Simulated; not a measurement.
```
CELL_PARAMETERS angstrom
      3.97704     0.00000     0.00000
      0.00000     3.97704     0.00000
      0.00000     0.00000    21.72034
ATOMIC_POSITIONS crystal
  La 0.00000 0.00000 0.01018
  O  0.50000 0.50000 0.98426
  Sc 0.50000 0.50000 0.10090
  O  0.50000 0.00000 0.07577
  O  0.00000 0.50000 0.07577
  La 0.00000 0.00000 0.22461
  O  0.50000 0.50000 0.19205
  Sc 0.50000 0.50000 0.31428
  O  0.50000 0.00000 0.28963
  O  0.00000 0.50000 0.28963
  La 0.00000 0.00000 0.43738
  O  0.50000 0.50000 0.40533
  Sc 0.50000 0.50000 0.52678
  O  0.50000 0.00000 0.50198
  O  0.00000 0.50000 0.50198
  Na 0.00000 0.00000 0.63228
  O  0.50000 0.50000 0.61916
  Ta 0.50000 0.50000 0.71033
  O  0.50000 0.00000 0.71060
  O  0.00000 0.50000 0.71060
  Na 0.00000 0.00000 0.80305
  O  0.50000 0.50000 0.80216
  Ta 0.50000 0.50000 0.89507
  O  0.50000 0.00000 0.89515
  O  0.00000 0.50000 0.89515
```

Calculation: PBE (plane waves to 420 eV, PAW). Spin–orbit coupling is left out; the runs are not spin-polarised. Its k-point mesh 9×9×2, Fermi–Dirac width 0.05 eV.

Q: This cell holds two materials in layers. Name them. One sets the in-plane lattice: how far is the other strained in plane when its bulk is held on that lattice?

A: A (001) superlattice of 3 unit cells of LaScO3 and 2 of NaTaO3 (both in the cubic perovskite type), in-plane lattice that of NaTaO3; the cell holds La3O15Sc3Na2Ta2 (LaScO3 and NaTaO3 held in this type, which need not be the stable form; untilted, as the cell's symmetry holds it, where a distortion can lie lower; ending in P4mm with a mean c/a of 1.09, so no longer cubic).
* **strain of bulk LaScO3 held on this lattice, in plane**: -2.30 %
